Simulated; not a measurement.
## Zn(S,O) alloys, zinc blende start, 16-atom cells

Cells and atoms relaxed. Order is of the mixed sites (0 random, negative unlike neighbours favoured); the cell here has one O on its eight anion sites, repeated periodically, so it is an ordered arrangement and not a random alloy. Sheared cells and those that changed their type are left out. Enthalpies are against end members in the zinc blende type, whose PBE gaps are 2.01 eV (ZnS) and 0.64 eV (ZnO). The zinc blende type need not be the stable form of ZnO, so that mixing against the stable forms can cost more.

Calculation: PBE (plane waves to 420 eV, PAW). Scalar-relativistic, without spin–orbit coupling; PBE gaps are too small against experiment.

```tsv
site fractions	space group	order in the first shell	volume (Å³/atom)	mixing enthalpy (meV a site of the first mixed sublattice)	PBE gap (eV)
S 0.875, O 0.125	F-43m	-0.14	19.06	94	0.92
```
